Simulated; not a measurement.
Step 1 of the relaxation of Cl on the Br site in orthorhombic CsPbBr3, charge 0: positions (Å) and forces (eV/Å). These are PBE, PAW (plane waves to 420 eV) values and carry that method's errors. 1×2×1 shifted k-points, no spin polarisation. The relaxation began from host sites, with small random moves.

```
80
Lattice="17.0620 0.0000 0.0000 0.0000 11.8935 0.0000 0.0000 0.0000 16.5253" Properties=species:S:1:pos:R:3:forces:R:3 pbc="T T T"
Cs     0.5115     2.9752     8.1307   -0.0238   -0.0115    0.0026
Cs     3.7863     8.9473     4.0489   -0.0782   -0.0212   -0.0126
Cs     4.7675     2.9656     4.2573    0.0107    0.0056   -0.0005
Cs     8.0339     8.9270     0.1304   -0.0027   -0.0051   -0.0079
Pb     0.0201    -0.0369     4.0885   -0.0662   -0.2411    0.2050
Pb     0.0483     5.9178     4.1106   -0.1259    0.2886    0.1045
Pb     4.2649     0.0029     0.0085    0.0547    0.0086   -0.0557
Pb     4.2667     5.9550    -0.0034    0.0496   -0.0134   -0.0042
Cl     0.1673     8.9189     4.7147    0.0375    0.0229   -0.0815
Br     1.7533     6.3944     1.6683   -0.0077    0.0020   -0.0054
Br     1.7543    11.4405     1.6691   -0.0066   -0.0085   -0.0246
Br     2.5289     0.4503     5.8006   -0.0224    0.0002   -0.0287
Br     2.5137     5.4905     5.8044    0.0177   -0.0152   -0.0125
Br     4.1624     2.9739     0.5752   -0.0090    0.0020    0.0062
Br     4.3748     8.9219     7.6709    0.0020   -0.0077    0.0215
Br     6.0020     6.3976     2.4635    0.0070    0.0029    0.0103
Br     6.0084    11.4329     2.4643   -0.0022    0.0113   -0.0073
Br     6.7868     0.4566     6.6020    0.0034   -0.0058   -0.0163
Br     6.7829     5.5025     6.5980    0.0010   -0.0048   -0.0059
Br     8.4188     2.9781     3.5423    0.0012   -0.0134    0.0040
Cs     0.4946     2.9708    16.3924    0.0047    0.0060   -0.0099
Cs     3.7573     8.9147    12.2684    0.0031    0.0076   -0.0035
Cs     4.7667     2.9821    12.5228    0.0082   -0.0103   -0.0004
Cs     8.0332     8.9271     8.3905    0.0074   -0.0011    0.0104
Pb    -0.0006     0.0061    12.4006    0.0021   -0.0299   -0.0437
Pb     0.0073     5.9452    12.3991   -0.0364    0.0102   -0.0127
Pb     4.2630    -0.0045     8.2553    0.0024    0.0261    0.0397
Pb     4.2660     5.9483     8.2538    0.0215   -0.0186    0.0530
Br     0.1045     8.9117    12.9788    0.0048    0.0146    0.0067
Br     1.7437     6.4014     9.9394    0.0329   -0.0156   -0.0090
Br     1.7395    11.4394     9.9245    0.0126    0.0073    0.0073
Br     2.5201     0.4459    14.0557    0.0187    0.0039    0.0305
Br     2.5246     5.4870    14.0612   -0.0005    0.0053    0.0066
Br     4.1598     2.9751     8.8546   -0.0006    0.0030   -0.0151
Br     4.3803     8.9251    15.9423   -0.0088   -0.0049   -0.0015
Br     6.0039     6.3960    10.7208   -0.0025    0.0024   -0.0039
Br     6.0101    11.4387    10.7343   -0.0162   -0.0020   -0.0171
Br     6.7878     0.4530    14.8484   -0.0333   -0.0013    0.0362
Br     6.7923     5.4931    14.8629   -0.0126    0.0089   -0.0018
Br     8.4302     2.9678    11.8137   -0.0062    0.0253   -0.0030
Cs     9.0387     2.9718     8.1248    0.0018    0.0033    0.0121
Cs    12.2981     8.9128     3.9981    0.0043   -0.0014    0.0068
Cs    13.3008     2.9770     4.2699    0.0037    0.0023    0.0091
Cs    16.5658     8.9172     0.1357   -0.0174   -0.0104   -0.0043
Pb     8.5374    -0.0061     4.1331    0.0007    0.0123    0.0015
Pb     8.5380     5.9411     4.1303   -0.0112    0.0100   -0.0077
Pb    12.7970     0.0014    -0.0089   -0.0223   -0.0182    0.0058
Pb    12.7954     5.9381     0.0025    0.0193    0.0268    0.0069
Br     8.6356     8.9214     4.7230    0.0008    0.0023   -0.0096
Br    10.2703     6.4045     1.6651    0.0022   -0.0061    0.0052
Br    10.2687    11.4431     1.6640    0.0087    0.0042    0.0032
Br    11.0473     0.4554     5.7922    0.0041   -0.0004    0.0067
Br    11.0533     5.5034     5.8006   -0.0192   -0.0062   -0.0191
Br    12.6951     2.9714     0.5898   -0.0029    0.0019   -0.0025
Br    12.8993     8.9161     7.6727    0.0141    0.0348    0.0085
Br    14.5496     6.4030     2.4651    0.0177   -0.0121   -0.0079
Br    14.5340    11.4419     2.4674    0.0362   -0.0016    0.0048
Br    15.3179     0.4504     6.5856    0.0161   -0.0093   -0.0312
Br    15.3161     5.4990     6.6023    0.0386    0.0026   -0.0493
Br    16.9484     2.9670     3.5490    0.0230   -0.0147   -0.0105
Cs     9.0331     2.9722    16.3860    0.0036   -0.0005    0.0023
Cs    12.2861     8.9232    12.2598    0.0136   -0.0016   -0.0016
Cs    13.2994     2.9670    12.5309   -0.0051    0.0053   -0.0144
Cs    16.6121     8.8922     8.3883   -0.0398    0.0202   -0.1072
Pb     8.5225     0.0024    12.3923    0.0130   -0.0016   -0.0245
Pb     8.5296     5.9531    12.3878    0.0139   -0.0170    0.0021
Pb    12.8025     0.0053     8.2586    0.0368   -0.0106    0.0059
Pb    12.8000     5.9550     8.2628    0.0402   -0.0056    0.0033
Br     8.6402     8.9208    12.9684   -0.0070   -0.0140    0.0084
Br    10.2837     6.4019     9.9352   -0.0280    0.0045    0.0115
Br    10.2772    11.4504     9.9304    0.0006   -0.0019   -0.0023
Br    11.0447     0.4520    14.0686    0.0127    0.0006    0.0090
Br    11.0528     5.4964    14.0536   -0.0012    0.0017    0.0103
Br    12.6857     2.9811     8.8487    0.0004   -0.0290   -0.0028
Br    12.9052     8.9201    15.9510    0.0005   -0.0021   -0.0033
Br    14.5490     6.4041    10.7245    0.0045   -0.0024    0.0081
Br    14.5473    11.4431    10.7327   -0.0196    0.0023   -0.0208
Br    15.3113     0.4540    14.8500   -0.0001    0.0023    0.0206
Br    15.3202     5.5011    14.8623   -0.0051   -0.0052    0.0093
Br    16.9492     2.9687    11.8162    0.0069    0.0017   -0.0020
```

The cell's energy here lies 0.050 eV above the relaxed end, reached after 5 steps.
